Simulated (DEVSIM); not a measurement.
Structure: Pt/Ta2O5/n-Si capacitor, at 300 K.

```tsv
layer (left to right)	material	thickness (nm)	Nd (cm⁻³)
1	Ta2O5	5.10	-
2	Si	2800	4.2e16
```

Metal gate on the left, work function 5.6 eV. Fixed charge at the semiconductor interface -1.1e11 cm⁻² (in units of +e); no interface traps.

The device is made up for the run: typed textbook-type constants, with dimensions and the other settings drawn at random. Values at 300 K.

```csv
parameter,Ta2O5,Si
gap (eV),4.4,1.124
affinity (eV),3.3,4.05
permittivity,24,11.7
Nc (cm⁻³),-,2.86e19
Nv (cm⁻³),-,3.1e19
```

Simulated with DEVSIM: 1D Poisson equation in equilibrium, Boltzmann statistics, complete ionisation; no quantum confinement or tunnelling. Metal contacts follow the ideal Schottky-Mott rule: no Fermi-level pinning, no interface dipoles.

**Question.** Tabulate band edges, carrier densities and field at 0.9 V on the gate.

**Answer.** Energies count from the Fermi level of the right contact; mesh points crowd at the junctions.

| x (μm) | Ec (eV) | Ev (eV) | n (cm⁻³) | p (cm⁻³) | field (V/cm) |
|---|---|---|---|---|---|
| 0.000 | 1.400 | -3.000 | < 1e2 | < 1e2 | -29000 |
| 0.001071 | 1.397 | -3.003 | < 1e2 | < 1e2 | -29000 |
| 0.002635 | 1.393 | -3.007 | < 1e2 | < 1e2 | -29000 |
| 0.004164 | 1.388 | -3.012 | < 1e2 | < 1e2 | -29000 |
| 0.005514 | 0.632 | -0.492 | 6.8e8 | 1.7e11 | -75000 |
| 0.007257 | 0.619 | -0.505 | 1.1e9 | 1.0e11 | -74000 |
| 0.01093 | 0.592 | -0.532 | 3.2e9 | 3.6e10 | -72000 |
| 0.02325 | 0.509 | -0.615 | 8.1e10 | 1.4e9 | -64000 |
| 0.04463 | 0.387 | -0.737 | 9.0e12 | 1.3e7 | -50000 |
| 0.08966 | 0.227 | -0.897 | 4.4e15 | 27000 | -21000 |
| 0.1845 | 0.169 | -0.955 | 4.1e16 | 2800 | -370 |
| 0.4863 | 0.169 | -0.955 | 4.2e16 | 2800 | ≈ 0 |
| 1.020 | 0.169 | -0.955 | 4.2e16 | 2800 | ≈ 0 |
| 1.873 | 0.169 | -0.955 | 4.2e16 | 2800 | ≈ 0 |
| 2.457 | 0.169 | -0.955 | 4.2e16 | 2800 | ≈ 0 |
| 2.640 | 0.169 | -0.955 | 4.2e16 | 2800 | ≈ 0 |
| 2.728 | 0.169 | -0.955 | 4.2e16 | 2800 | ≈ 0 |
| 2.769 | 0.169 | -0.955 | 4.2e16 | 2800 | ≈ 0 |
| 2.793 | 0.169 | -0.955 | 4.2e16 | 2800 | ≈ 0 |
| 2.800 | 0.169 | -0.955 | 4.2e16 | 2800 | ≈ 0 |
| 2.803 | 0.169 | -0.955 | 4.2e16 | 2800 | ≈ 0 |
| 2.805 | 0.169 | -0.955 | 4.2e16 | 2800 | ≈ 0 |
